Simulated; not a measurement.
Step by step: energy of the free Ni(HO)2(0001) layer (cell A) over Ni(HO)2 (P-3m1)

Subject: the energy of the free Ni(HO)2(0001) layer (cell A) over Ni(HO)2 (P-3m1). Reaction: Ni(HO)2 (P-3m1) → cell A. A negative value means that the right-hand side lies lower. The value is per atom of the right-hand side.

A: a layer of Ni(HO)2 (P-3m1), 5 atoms, hexagonal cell of 3.15 Å (8.6 Å²), symmetry P-3m1 within 0.02 Å, 3.9 Å thick under 16 Å of vacuum, in-plane vectors held at the crystal's; planes from bottom to top: H | O | Ni | O | H; all atoms within 0.5 Å of the crystal's sites, in a cell too small to show a reconstruction; the host is a cell whose start was taken from, or built on, an entry of a structure database, and that this text hasn't matched to a measured one; spin state with PBE: net moment 2.0 μB a cell.

Method: PAW, neutral cells at 0 K with nuclei at rest, on structures from PBE+D3(BJ). The program runs with its PAW set soft_1. Other levels take these structures. The lattices are those relaxed with PBE+D3(BJ), so at other levels the solids can be strained, which adds to the spread. The PBE and PBEsol energies below hold no dispersion term, so they miss much of the attraction between the layers, and the cost of freeing a layer comes out too low, most of all with PBE. Space groups of crystals are read within 0.01 Å. No Hubbard U is applied. No search over spin orders was made beyond those shown. Where moments are parallel, another order may lie lower.

Total energies of the cells in eV, at zero smearing width. They compare only within one column; the weights balance every element.

```
cell                    atoms  weight          PBE       PBEsol
----------------------  -----  ------  -----------  -----------
A: Ni(HO)2(0001) layer      5      +1  -7005.45604  -6956.87614
Ni(HO)2 (P-3m1)             5      −1  -7005.52355  -6957.08434
```

PBE: (-7005.45604) − (-7005.52355) = 0.068 eV; dividing by 5 atoms gives 14 meV/atom.

PBEsol: (-6956.87614) − (-6957.08434) = 0.208 eV; dividing by 5 atoms gives 42 meV/atom.
